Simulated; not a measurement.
cubic perovskite KTaO3, (001) cell, strained to SrVO3 (untilted and non-polar, as the cell's symmetry holds it, where a distortion can lie lower; held in plane at the lattice of SrVO3): strain -4.13 and -4.13 % in plane, +1.66 % along the normal after relaxing.

```
CELL_PARAMETERS angstrom
      3.85821     0.00000     0.00000
      0.00000     3.85821     0.00000
      0.00000     0.00000     4.09129
ATOMIC_POSITIONS crystal
  K  0.00000 0.00000 0.00000
  O  0.50000 0.50000 0.00000
  Ta 0.50000 0.50000 0.50000
  O  0.50000 0.00000 0.50000
  O  0.00000 0.50000 0.50000
```

Levels used, each named beside its values: PBE (plane waves to 420 eV, PAW); r2SCAN (plane waves to 500 eV, PAW); HSE06 (plane waves to 420 eV, PAW). Geometries and values that name no level are of the first. Spin–orbit coupling is left out; the runs are not spin-polarised; PBE gaps are too small against experiment. Its k-point mesh 8×8×8, Fermi–Dirac width 0.01 eV. HSE06 ran on meshes of its own (5×5×5); its edges and gaps are taken over the mesh and over extra points off it, mostly where PBE has its edges.

All levels ran on one geometry.

```csv
level,mesh,gap (eV),valence edge over the mean potential (eV),conduction edge (eV)
PBE,8×8×8,2.24,4.41,6.65
r2SCAN,8×8×8,2.65,4.02,6.68
HSE06,5×5×5,…,…,…
```

Problem. What belongs in the gaps?

Solution. 
- HSE06, gap (eV): 3.58
- HSE06, valence edge over the mean potential (eV): 3.30
- HSE06, conduction edge (eV): 6.88
